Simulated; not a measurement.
SiC (I-4m2), the program with r2SCAN with spin-orbit coupling, rigid bands: Condition of this run: biaxial stress in (001) of 10 GPa (compression positive) (the target of the relaxation). band gap 1.49 eV, N_c = 9.30e18 cm⁻³ and N_v = 8.28e19 cm⁻³ at 300 K, conductivity masses along z (a = (0.00, 2.13, 2.21) Å; b = (2.13, 0.00, 2.21) Å; c = (2.13, 2.13, 0.00) Å) of 0.242 mₑ (electrons) and 0.688 mₑ (holes). Take k_BT = 0.02585 eV.

### Question
A film of it is 5 nm thick, with its normal along the direction named. Estimate the confinement energies in an infinite well.

### Answer
ħ²π²/(2m t²) = 0.376 eV·nm²/(m/mₑ × t²) gives 62.2 meV for electrons and 21.9 meV for holes, so the gap would widen to about 1.57 eV. Finite barriers and nonparabolic bands lower this, and with several valleys or bands the heaviest mass along the normal sets the lowest level, not this average.

### Question
Find the intrinsic carrier density and the intrinsic Fermi level.

### Answer
n_i = √(N_c N_v) exp(−E_g/2k_BT) = 2.77e19 × exp(−28.82) = 8.5e6 cm⁻³. The level lies (k_BT/2) ln(N_v/N_c) = 28 meV from mid-gap (positive towards the conduction band). Each 0.1 eV added to the gap lowers n_i by a factor of 6.9.

### Question
What thermal injection velocity √(2k_BT/πm) limits a ballistic channel along the direction named?

### Answer
1.09e7 cm/s for electrons and 6.49e6 cm/s for holes, a ratio of √(m_h/m_e) = 1.69, for dilute carriers.

Rigid, parabolic bands with the computed gap; masses take one relaxation time for all states. Geometry: cell and atoms relaxed with PBEsol.
